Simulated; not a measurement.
Consider AlAs in the zinc blende structure (space group F-43m, No. 216; a = 5.728 Å).

(Cell as relaxed with PBE.)

Levels (PAW, earlier PAW set): PBE (420 eV, spin-orbit coupling left out); r2SCAN (500 eV, no spin-orbit coupling).

Each level relaxes its own structure.

```csv
base,PBE,r2SCAN
volume per atom,23.49 Å³,22.86 Å³
lattice parameter a,572.8 pm,567.7 pm
band gap,1.50 eV,1.81 eV
```

Modification: hydrostatic tension (pressure −2 GPa).

```tsv
quantity	PBE	r2SCAN
shortest interatomic distance	250.7 pm	248.1 pm
band gap	1.53 eV	1.85 eV
```

PBE's shortest interatomic distance lies 2.6 pm above r2SCAN's (1.0 %); PBE's band gap lies 0.32 eV below r2SCAN's. Neither level is exact; r2SCAN is the comparison here, not a measurement.

Load acts through the strain it causes; cell and atoms are relaxed under it. Stability against distortions was not tested.
